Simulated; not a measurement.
CsCl-type MnPd

Computed with r²SCAN (PAW).

Numerical settings: plane-wave cutoff 560 eV, 18×18×18 k mesh, Fermi–Dirac smearing 0.05 eV, spin-polarised with parallel moments, scalar-relativistic PAW data made under PBE.

Cell (relaxed at this level):

```xyz
2
Lattice="3.1118 0.0000 0.0000 0.0000 3.1118 0.0000 0.0000 0.0000 3.1118" Properties=species:S:1:pos:R:3 pbc="T T T"
Pd     1.5559     1.5559     1.5559
Mn     0.0000     0.0000     0.0000
```
Starting moments (μB, in the order of the record's atoms Pd Mn): 0.0 4.0.

```yaml
band_gap: zero (no gap)
bulk_modulus: 140 GPa
```

Note: the magnetic order was assumed, not searched for or taken from measurement; the relaxation could not lower the start's symmetry, so the cell can be a saddle point above a distorted one; the bulk modulus is −V dP/dV from two relaxed cells at ±2 % in volume.

Spin–orbit coupling is not included.

Computing time: roughly 3 core-minutes.
